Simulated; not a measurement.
Input:

```yaml
crystal:
  lattice:
    - [4.01044, 0.00000, 0.00000]
    - [2.00522, 3.47314, 0.00000]
    - [2.00522, -1.15771, 3.29926]
  atoms:
    - { symbol: Na, position: [0.00000, 0.00000, 0.00000] }
    - { symbol: Cl, position: [0.00000, 0.50000, 0.50000] }
```

No spin polarisation.

Level of theory: PBE (PAW; 420 eV plane waves; without spin-orbit coupling). k-mesh 10×10×10 (Γ-centred); smearing 0.05 eV (Fermi–Dirac).

**Question.** What band gap does the calculation give?

**Answer.** 5.01 eV.

**Question.** Estimate the gap character.

**Answer.** Direct at Γ.

**Question.** Estimate the valence-band top at Γ (three highest levels, from the VBM).

**Answer.** 0.00, 0.00, -0.03 eV.

The cells carry an imposed strain or load. Whether these cells are dynamically stable was not tested. The cell was made from NaCl in the rock salt structure (space group Fm-3m, No. 225) by this change: biaxial strain −0.42 %, plane normal [111], relaxed out of plane.
